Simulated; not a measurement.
A run: TaS2 with a change (Li interstitial (started 2.26 Å from the nearest host atom), symmetric start); Kohn–Sham DFT with the PBEsol-D3(BJ) functional, run with PAW and 420 eV plane waves, scalar-relativistic without spin-orbit coupling, earlier PAW set.

Input:

Input:
```yaml
crystal:
  lattice:
    - [3.2751238973, 0, -5.588074466]
    - [-1.6375619487, 8.5090214868, 0]
    - [6.5502477946, 0.0000000001, 5.588074466]
  atoms:
    - { symbol: Ta, position: [0, 0, 0] }
    - { symbol: Ta, position: [0.3333333333, 0, 0.3333333333] }
    - { symbol: Ta, position: [0.2222222222, 0.3333333333, 0.2222222222] }
    - { symbol: Ta, position: [0.1111111111, 0.6666666667, 0.1111111111] }
    - { symbol: Ta, position: [0.6666666667, 0, 0.6666666667] }
    - { symbol: Ta, position: [0.5555555556, 0.3333333333, 0.5555555556] }
    - { symbol: Ta, position: [0.4444444444, 0.6666666667, 0.4444444444] }
    - { symbol: Ta, position: [0.8888888889, 0.3333333333, 0.8888888889] }
    - { symbol: Ta, position: [0.7777777778, 0.6666666667, 0.7777777778] }
    - { symbol: S, position: [0.8521326166, 0.2222222222, 0.1294892472] }
    - { symbol: S, position: [0.18546595, 0.2222222222, 0.4628225806] }
    - { symbol: S, position: [0.0743548389, 0.5555555556, 0.3517114695] }
    - { symbol: S, position: [0.9632437277, 0.8888888889, 0.2406003583] }
    - { symbol: S, position: [0.5187992833, 0.2222222222, 0.7961559139] }
    - { symbol: S, position: [0.4076881722, 0.5555555556, 0.6850448028] }
    - { symbol: S, position: [0.2965770611, 0.8888888889, 0.5739336917] }
    - { symbol: S, position: [0.7410215055, 0.5555555556, 0.0183781361] }
    - { symbol: S, position: [0.6299103944, 0.8888888889, 0.907267025] }
    - { symbol: S, position: [0.7034229389, 0.1111111111, 0.4260663083] }
    - { symbol: S, position: [0.0367562723, 0.1111111111, 0.7593996417] }
    - { symbol: S, position: [0.9256451611, 0.4444444444, 0.6482885305] }
    - { symbol: S, position: [0.81453405, 0.7777777778, 0.5371774194] }
    - { symbol: S, position: [0.3700896056, 0.1111111111, 0.092732975] }
    - { symbol: S, position: [0.2589784945, 0.4444444444, 0.9816218639] }
    - { symbol: S, position: [0.1478673834, 0.7777777778, 0.8705107528] }
    - { symbol: S, position: [0.5923118278, 0.4444444444, 0.3149551972] }
    - { symbol: S, position: [0.4812007167, 0.7777777778, 0.2038440861] }
    - { symbol: Li, position: [0, 0, 0.5] }
basis: { ecutwfc: 420, ecutrho_ratio: 4, xc_grid: 2, fft_grid_basis: typed }
kpoints: { mp_grid: { grid: [6, 4, 4] } }
hamiltonian:
  xc: pbesol
  dispersion: d3bj
  pseudopotentials: { paw: { folder: ./paw }, kind: paw }
scf: { occupations: { method: fermi_dirac, width: 0.05 }, convergence: { dr2_threshold: 0.0000000028 } }
relax: { f_tol: 0.02, max_steps: 45 }
output: { forces: true, stress: true }
checkpoint: { write: state.ck, write_every: 1000 }
```

Output (explanatory and most iteration lines left out):

```
Relaxation: its limit of steps is 45 (relax.max_steps)
Pseudopotential: Ta, paw, valence charge 13
Pseudopotential: S, paw, valence charge 6
Pseudopotential: Li, paw, valence charge 3
Crystal: 28 atoms, lattice volume = 467.187 Å³
Basis set: ecut = 420 eV, 9153 PW (Γ), exchange–correlation on 90×120×120 points (8 copies of the dense FFT grid, shifted against one another)
Bands: 142, of which v1, the nominal top of the filled ones, is band 114 counted from 1 (113 counted from 0)
Symmetry: 2 space group operations
Space group: P-1 (ITA 2), of the structure as read, at distance tolerance 7.8e-5 Å
k-points: 52 of 96
Functional: x = pbesol(κ = 0.804, μ = 0.12345679012345678), c = pbesol(β = 0.046)
SCF iter   1: F=—  HF=-104455.579343 eV  |F-HF|=—  |Δ(HF+E_count)|=         —  Δρ=6.75e-2  dr2=9.12e1  ethr=3.10e-3  ⟨swp⟩=7.0  Hψ=34905  notcnv=0  defer=306
SCF iter   2: F=—  HF=-104445.949534 eV  |F-HF|=—  |Δ(HF+E_count)|=    9.63e0  Δρ=3.78e-2  dr2=3.39e1  ethr=3.10e-3  ⟨swp⟩=3.0  Hψ=12292  notcnv=0  defer=633
SCF 1 converged in 11 iterations: F = -104439.900556 eV  dr2 = 2.59e-9
relax step   1: F+E_penalty+E_count = -104439.90055635 eV  Δ(F+E_penalty+E_count) = +0.000e0 eV  max|allowed force component| = 6.060e-1 eV/Å  Δτ_max = 0.0000 Å  (11 SCF iters, accepted)
Crystal: 28 atoms, lattice volume = 467.187 Å³
SCF iter   1: F=—  HF=-104440.053980 eV  |F-HF|=—  |Δ(HF+E_count)|=         —  Δρ=4.91e-3  dr2=3.19e-1  ethr=1.42e-4  ⟨swp⟩=1.8  Hψ=29295  notcnv=0  defer=681
SCF iter   2: F=—  HF=-104440.028816 eV  |F-HF|=—  |Δ(HF+E_count)|=   2.52e-2  Δρ=2.74e-3  dr2=1.19e-1  ethr=1.40e-4  ⟨swp⟩=1.0  Hψ=6680  notcnv=0  defer=681
SCF 2 converged in 9 iterations: F = -104440.013313 eV  dr2 = 1.74e-9
relax step   2: F+E_penalty+E_count = -104440.01331268 eV  Δ(F+E_penalty+E_count) = -1.128e-1 eV  max|allowed force component| = 2.032e-1 eV/Å  Δτ_max = 0.0548 Å  (9 SCF iters, accepted)
Crystal: 28 atoms, lattice volume = 467.187 Å³
SCF iter   1: F=—  HF=-104440.044902 eV  |F-HF|=—  |Δ(HF+E_count)|=         —  Δρ=1.93e-3  dr2=7.24e-2  ethr=1.49e-4  ⟨swp⟩=5.3  Hψ=17376  notcnv=0  defer=696
SCF iter   2: F=—  HF=-104440.039891 eV  |F-HF|=—  |Δ(HF+E_count)|=   5.01e-3  Δρ=1.08e-3  dr2=2.82e-2  ethr=3.18e-5  ⟨swp⟩=1.0  Hψ=8528  notcnv=0  defer=696
SCF 3 converged in 9 iterations: F = -104440.036148 eV  dr2 = 3.90e-10
relax step   3: F+E_penalty+E_count = -104440.03614797 eV  Δ(F+E_penalty+E_count) = -2.284e-2 eV  max|allowed force component| = 1.707e-1 eV/Å  Δτ_max = 0.0213 Å  (9 SCF iters, accepted)
Crystal: 28 atoms, lattice volume = 467.187 Å³
SCF iter   1: F=—  HF=-104440.137806 eV  |F-HF|=—  |Δ(HF+E_count)|=         —  Δρ=5.29e-3  dr2=6.30e-1  ethr=1.27e-3  ⟨swp⟩=5.8  Hψ=19104  notcnv=0  defer=484
SCF iter   2: F=—  HF=-104440.095892 eV  |F-HF|=—  |Δ(HF+E_count)|=   4.19e-2  Δρ=2.95e-3  dr2=2.45e-1  ethr=2.76e-4  ⟨swp⟩=1.3  Hψ=8562  notcnv=0  defer=712
SCF 4 converged in 9 iterations: F = -104440.067783 eV  dr2 = 2.64e-9
relax step   4: F+E_penalty+E_count = -104440.06778265 eV  Δ(F+E_penalty+E_count) = -3.163e-2 eV  max|allowed force component| = 1.696e-1 eV/Å  Δτ_max = 0.0402 Å  (9 SCF iters, accepted)
Crystal: 28 atoms, lattice volume = 467.187 Å³
SCF iter   1: F=—  HF=-104440.366582 eV  |F-HF|=—  |Δ(HF+E_count)|=         —  Δρ=9.95e-3  dr2=1.81e0  ethr=7.96e-4  ⟨swp⟩=1.7  Hψ=29033  notcnv=0  defer=721
SCF iter   2: F=—  HF=-104440.223792 eV  |F-HF|=—  |Δ(HF+E_count)|=   1.43e-1  Δρ=5.48e-3  dr2=7.01e-1  ethr=7.93e-4  ⟨swp⟩=1.6  Hψ=6792  notcnv=0  defer=721
SCF 5 converged in 10 iterations: F = -104440.134966 eV  dr2 = 7.29e-10
relax step   5: F+E_penalty+E_count = -104440.13496633 eV  Δ(F+E_penalty+E_count) = -6.718e-2 eV  max|allowed force component| = 9.615e-2 eV/Å  Δτ_max = 0.1119 Å  (10 SCF iters, accepted)
[...]
--- Stress (GPa, compression-positive) ---
        1.994935       0.065168       0.174074
        0.065168       1.381327      -0.115351
        0.174074      -0.115351       2.405000
  P = ⅓ Tr σ = 1.9271 GPa (19.271 kbar)
--- Relaxed structure (9 steps of the walk, 8 accepted, 0 SCFs on fresh bases) ---
  atoms:
    - { symbol: Ta, position: [7.060315465862736e-20, -8.418686744190916e-20, 5.95162569744127e-20] }
    - { symbol: Ta, position: [0.31754954950818576, -0.00913081892736526, 0.3094341075117024] }
    - { symbol: Ta, position: [0.2088092604920724, 0.3326243280505253, 0.20596812587030694] }
    - { symbol: Ta, position: [0.10666041584185068, 0.655182527488834, 0.10453530323133729] }
    - { symbol: Ta, position: [0.6824504504918144, 0.00913081892736526, 0.6905658924882978] }
    - { symbol: Ta, position: [0.5742978917014495, 0.34500854535738534, 0.5726555295538216] }
    - { symbol: Ta, position: [0.42570210829855065, 0.6549914546426143, 0.4273444704461786] }
    - { symbol: Ta, position: [0.8933395841581494, 0.3448174725111659, 0.8954646967686628] }
    - { symbol: Ta, position: [0.7911907395079275, 0.6673756719494748, 0.794031874129693] }
    - { symbol: S, position: [0.8462772130133412, 0.2205751784373557, 0.1295836915844775] }
    - { symbol: S, position: [0.2039579086674099, 0.22463584238475462, 0.45506199116883805] }
    - { symbol: S, position: [0.06308269364035976, 0.5506352945198504, 0.35037223000800155] }
    - { symbol: S, position: [0.9534055714848271, 0.8807522802282503, 0.23349109148320932] }
    - { symbol: S, position: [0.5194387105239653, 0.22601869899250204, 0.8008333400482134] }
    - { symbol: S, position: [0.41316754997491517, 0.5607376896908416, 0.6830099071893473] }
    - { symbol: S, position: [0.31405998974766186, 0.8892845869895029, 0.5678405129807226] }
    - { symbol: S, position: [0.73163664845852, 0.5542613896769629, 0.025656153991520825] }
    - { symbol: S, position: [0.6262034526318905, 0.886350329691254, 0.9134545069423161] }
    - { symbol: S, position: [0.6859400102523383, 0.11071541301049699, 0.4321594870192775] }
    - { symbol: S, position: [0.04659442851517276, 0.11924771977174972, 0.7665089085167907] }
    - { symbol: S, position: [0.9369173063596403, 0.4493647054801498, 0.6496277699919987] }
    - { symbol: S, position: [0.7960420913325903, 0.7753641576152455, 0.544938008831162] }
    - { symbol: S, position: [0.37379654736810974, 0.11364967030874602, 0.08654549305768414] }
    - { symbol: S, position: [0.26836335154148, 0.44573861032303724, 0.9743438460084792] }
    - { symbol: S, position: [0.1537227869866587, 0.7794248215626446, 0.8704163084155225] }
    - { symbol: S, position: [0.586832450025085, 0.43926231030915863, 0.3169900928106528] }
    - { symbol: S, position: [0.4805612894760348, 0.7739813010074981, 0.19916665995178667] }
    - { symbol: Li, position: [0.0, -8.418686745131985e-20, 0.5] }
```

The cell is small, so the values are those of an ordered compound at a high defect concentration; dilute-limit values will differ. The lattice vectors were held at the host's. Undistorted 1T-TaS$_{2}$ is itself unstable to a charge-density wave, whose usual commensurate supercell doesn't fit in this cell, so the shifts of the Ta atoms may not be due to Li alone. The defect started on the symmetric site and kept its symmetry, so it may sit on a saddle. All final runs are without spin polarisation. The cell was made from TaS$_{2}$ in the CdI2 type structure (space group P-3m1, No. 164; layered, stacked along the Cartesian z axis) by this change: Li interstitial (started 2.26 Å from the nearest host atom). The defect cell is not spin-polarised.
